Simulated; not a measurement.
Substrate model: Si(100) 2x1 dimer surface, one row of 4 dimers, 5 layers, bottom layer H-capped and fixed, every top atom capped by H; cell 7.7 x 15.3 Å; about 5 Å thick over the host's atoms, 24 atoms held; the lower dihydride is canted and the layers over it are shifted sideways by a few tenths of an Å, alike in all states. Calculation: PBE-D3(BJ) (plane waves to 420 eV, PAW). k mesh 2 x 1 x 1. The slab states were run without spin polarisation. Results hold for this slab, coverage and mesh. Barriers come from a climbing-image nudged elastic band between relaxed ends, or a saddle search from its top (force threshold 0.05 eV/Å), without zero-point or thermal terms. The saddle order is not shown. The ends were relaxed from one prepared geometry each.

Elementary step: the surface fragment of SiH2Cl2 exchanges a second ligand with a neighbouring Si-H group, starting from the surface left by an earlier step (SiH2Cl2 exchanges a ligand with a surface Si-H group and HCl forms), after HCl has left.

Start:

```
atom    x (Å)   y (Å)   z (Å)
------  -----  ------  ------
Si(5)   1.063   6.386   6.385
Si(32)  1.671   8.305   7.599
Si(34)  4.073   8.307   7.585
Si(36)  1.064  10.230   6.393
H(61)   1.151   8.286   9.007
Si(a0)  4.847   8.260   9.788
Cl(a2)  3.828   9.705  10.885
H(a3)   6.306   8.565   9.887
H(a4)   4.581   6.939  10.433
```

End:

```
atom     x (Å)   y (Å)   z (Å)
------  ------  ------  ------
Si(5)    1.055   6.341   6.382
Si(32)   1.669   8.305   7.476
Si(34)   4.106   8.304   7.502
Si(36)   1.064  10.271   6.376
H(61)    0.206   9.023   9.279
Si(a0)   2.904   8.313   9.475
Cl(a2)  -0.834   9.583   9.881
H(a3)    2.880   9.571  10.279
H(a4)    2.856   7.085  10.326
```

### Question
Give the geometry at the top of the path.

### Answer
```
atom    x (Å)  y (Å)  z (Å)
------  -----  -----  -----
Si(5)    1.06   6.32   6.36
Si(32)   1.77   8.30   7.36
Si(34)   4.17   8.30   7.62
Si(36)   1.06  10.29   6.36
H(61)    1.14   8.28   9.03
Si(a0)   2.84   8.28   9.57
Cl(a2)   0.38   8.25  10.62
H(a3)    2.99   9.57  10.29
H(a4)    3.00   6.97  10.26
```
It lies 2.32 eV over the start.
